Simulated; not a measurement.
Defect migration in chalcopyrite CuInS2: Cu vacancy, charge state -1. Calculation: PBE, PAW (plane waves to 420 eV).

Cell of 64 host sites held at the relaxed PBE lattice; one k-point at (0.250, 0.250, 0.250); Fermi-Dirac width 0.05 eV, spin-restricted; finite-size errors left in. No zero-point or tunnelling terms. PBE gaps are too small, and in this host the defect's levels may merge with the bands. The charge state is imposed; whether it is stable for some Fermi level was not computed. Forms of the defect that were not tried may lie lower.

Barriers: single points on a 2×2×2 k-point mesh shifted by half a step at the bands' geometries.

Relaxed starting cell (atoms counted from 1):

```yaml
crystal:
  lattice:
    - [11.16017, 0.00000, 0.00000]
    - [0.00000, 11.16017, 0.00000]
    - [0.00000, 0.00000, 11.22307]
  atoms:
    - { symbol: Cu, position: [0.99931, 0.50059, 0.00044] }
    - { symbol: Cu, position: [0.49943, 0.00068, 0.00067] }
    - { symbol: Cu, position: [0.49923, 0.50092, 0.00050] }
    - { symbol: Cu, position: [0.00347, 0.24686, 0.24854] }
    - { symbol: Cu, position: [0.99705, 0.75157, 0.25013] }
    - { symbol: Cu, position: [0.49934, 0.24968, 0.24968] }
    - { symbol: Cu, position: [0.50033, 0.75061, 0.25022] }
    - { symbol: In, position: [0.24661, 0.24756, 0.00365] }
    - { symbol: In, position: [0.24801, 0.75247, 0.99833] }
    - { symbol: In, position: [0.75187, 0.24824, 0.99852] }
    - { symbol: In, position: [0.75254, 0.75276, 0.00400] }
    - { symbol: In, position: [0.24690, 0.00279, 0.24834] }
    - { symbol: In, position: [0.24917, 0.50059, 0.25006] }
    - { symbol: In, position: [0.75169, 0.99809, 0.24916] }
    - { symbol: In, position: [0.74984, 0.50034, 0.25010] }
    - { symbol: S, position: [0.38831, 0.37503, 0.12475] }
    - { symbol: S, position: [0.38829, 0.87505, 0.12587] }
    - { symbol: S, position: [0.88900, 0.37455, 0.12588] }
    - { symbol: S, position: [0.88959, 0.87580, 0.12647] }
    - { symbol: S, position: [0.12329, 0.36062, 0.37458] }
    - { symbol: S, position: [0.12366, 0.86029, 0.37435] }
    - { symbol: S, position: [0.62312, 0.36018, 0.37408] }
    - { symbol: S, position: [0.62360, 0.86034, 0.37492] }
    - { symbol: S, position: [0.10788, 0.12182, 0.12289] }
    - { symbol: S, position: [0.10938, 0.62499, 0.12465] }
    - { symbol: S, position: [0.61027, 0.12436, 0.12476] }
    - { symbol: S, position: [0.60958, 0.62432, 0.12413] }
    - { symbol: S, position: [0.37387, 0.13945, 0.37528] }
    - { symbol: S, position: [0.37458, 0.63950, 0.37536] }
    - { symbol: S, position: [0.87423, 0.13959, 0.37550] }
    - { symbol: S, position: [0.87433, 0.63907, 0.37624] }
    - { symbol: Cu, position: [0.24847, 0.25051, 0.50065] }
    - { symbol: Cu, position: [0.24926, 0.75109, 0.50023] }
    - { symbol: Cu, position: [0.74879, 0.25046, 0.50044] }
    - { symbol: Cu, position: [0.74947, 0.75059, 0.50103] }
    - { symbol: Cu, position: [0.24886, 0.99726, 0.75141] }
    - { symbol: Cu, position: [0.24938, 0.50001, 0.75070] }
    - { symbol: Cu, position: [0.75168, 0.00289, 0.75118] }
    - { symbol: Cu, position: [0.75050, 0.50011, 0.75129] }
    - { symbol: In, position: [0.99976, 0.00042, 0.50115] }
    - { symbol: In, position: [0.99968, 0.50019, 0.50163] }
    - { symbol: In, position: [0.49936, 0.00047, 0.49998] }
    - { symbol: In, position: [0.49986, 0.50031, 0.50109] }
    - { symbol: In, position: [0.99678, 0.24891, 0.75319] }
    - { symbol: In, position: [0.00239, 0.75287, 0.75354] }
    - { symbol: In, position: [0.49934, 0.25054, 0.75218] }
    - { symbol: In, position: [0.49970, 0.75104, 0.75222] }
    - { symbol: S, position: [0.13857, 0.12552, 0.62637] }
    - { symbol: S, position: [0.13877, 0.62530, 0.62551] }
    - { symbol: S, position: [0.63778, 0.12550, 0.62505] }
    - { symbol: S, position: [0.63884, 0.62534, 0.62615] }
    - { symbol: S, position: [0.37294, 0.11018, 0.87447] }
    - { symbol: S, position: [0.37359, 0.60990, 0.87485] }
    - { symbol: S, position: [0.87373, 0.11065, 0.87459] }
    - { symbol: S, position: [0.87365, 0.61121, 0.87476] }
    - { symbol: S, position: [0.35941, 0.37413, 0.62456] }
    - { symbol: S, position: [0.36009, 0.87416, 0.62410] }
    - { symbol: S, position: [0.85922, 0.37447, 0.62441] }
    - { symbol: S, position: [0.85981, 0.87404, 0.62518] }
    - { symbol: S, position: [0.12470, 0.38900, 0.87553] }
    - { symbol: S, position: [0.12522, 0.89011, 0.87577] }
    - { symbol: S, position: [0.62451, 0.38998, 0.87626] }
    - { symbol: S, position: [0.62548, 0.88985, 0.87577] }
```
Cell charge -1.

End state 1 differs by these moves (Å; atoms that move under 0.08 Å are left out):

```
atom  element     Δx    Δy     Δz
----  -------  -----  ----  -----
8          In   0.06  0.00  -0.06
36         Cu  -2.77  0.01   2.78
```

**Question.** Give the forward and backward barriers to end state 1 at the level PBE, PAW.

**Answer.** forward 1.13 eV, backward 1.13 eV; at the saddle point atom 36 has neighbours In at 2.82; S at 2.20, S at 2.36, S at 2.39 Å. The program found a first-order saddle point.
